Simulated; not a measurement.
Base system: Li2Se in the anti-fluorite structure (space group Fm-3m, No. 225).

```
Li2Se
1.0
    0.00000     3.00315     3.00315
    3.00315     0.00000     3.00315
    3.00315     3.00315     0.00000
Li Se
2 1
Direct
  0.25000   0.25000   0.25000
  0.75000   0.75000   0.75000
  0.00000   0.00000   0.00000
```

Cartesian axes are those of the cell as printed.

Calculations: PBE (plane waves to 420 eV, PAW, no spin-orbit coupling).

It is then changed as follows: uniaxial strain ε_zz = +2.50 %, all other strain components held at zero; the atoms relax in the strained cell.

Question: Predict the stress tensor and what it implies for the stiffness.

Answer: Stress of the strained cell less that of the base (GPa, compression positive):
```
  -0.39    0.00    0.00
   0.00   -0.39    0.00
   0.00    0.00   -1.61
```

Then −Δσ_ii/ε with ε = 0.0250 gives secant stiffness values (nonlinear terms included at this strain): C33 ≈ 64 GPa, C13 ≈ 16 GPa and C23 ≈ 16 GPa.

No phonon test of stability was made.

The program is a first-principles code.
